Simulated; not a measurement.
# Response to strain in CdTe

The parent structure is CdTe in the zinc blende structure (space group F-43m, No. 216).

```
CELL_PARAMETERS angstrom
      0.00000     3.24436     3.24436
      3.24436     0.00000     3.24436
      3.24436     3.24436     0.00000
ATOMIC_POSITIONS crystal
  Cd 0.00000 0.00000 0.00000
  Te 0.25000 0.25000 0.25000
```

Cartesian axes are those of the cell as printed.

Strains are applied to the cell and any free atomic positions relax; under biaxial strain the out-of-plane vector relaxes too.

Method: plane-wave PAW DFT at the PBEsol level (unnamed code 420 eV), no SOC.

Candidates:
(a) biaxial strain +0.83 %, plane normal [111], relaxed out of plane
(b) biaxial strain −2.50 %, plane normal [111], relaxed out of plane
(c) biaxial strain −0.42 %, plane normal [111], relaxed out of plane
(d) biaxial strain −1.25 %, plane normal [111], relaxed out of plane

Notes on the quantities. energy relative to the base: free energy F.

### Question
Order them by energy relative to the base, lowest first.

### Answer
(c) biaxial strain −0.42 %, plane normal [111], relaxed out of plane (+0.3 meV/atom), (a) biaxial strain +0.83 %, plane normal [111], relaxed out of plane (+1.0 meV/atom), (d) biaxial strain −1.25 %, plane normal [111], relaxed out of plane (+2.5 meV/atom), (b) biaxial strain −2.50 %, plane normal [111], relaxed out of plane (+10 meV/atom)

No phonon test of stability was made.
